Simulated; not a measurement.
Start from Al2Cu (space group I4/mcm, No. 140; a = 6.0021 Å, c = 4.8149 Å).

Method: PBEsol (plane waves to 420 eV, PAW, scalar-relativistic without spin-orbit coupling).

Before the change:

```
Property           Result
---------------  --------
c/a ratio           0.802
Volume per atom  14.45 Å³
```

It is then changed as follows: full substitution Cu → As, then cell and atoms are relaxed.

Problem. Predict the new c/a ratio.

Solution. The c/a ratio goes up by 0.535 (0.802 → 1.337).

Problem. What does the calculation give for the volume per atom after the change?

Solution. The volume per atom rises by 3.643 Å³ (14.45 Å³ → 18.10 Å³).

Stability against distortions was not tested. As relaxed here, Al2As is a hypothetical phase, not in the database extracts checked. The final runs are not spin-polarised. Al2As changed shape or symmetry markedly on relaxing and may have left the parent's structure type.

The program is a first-principles code.
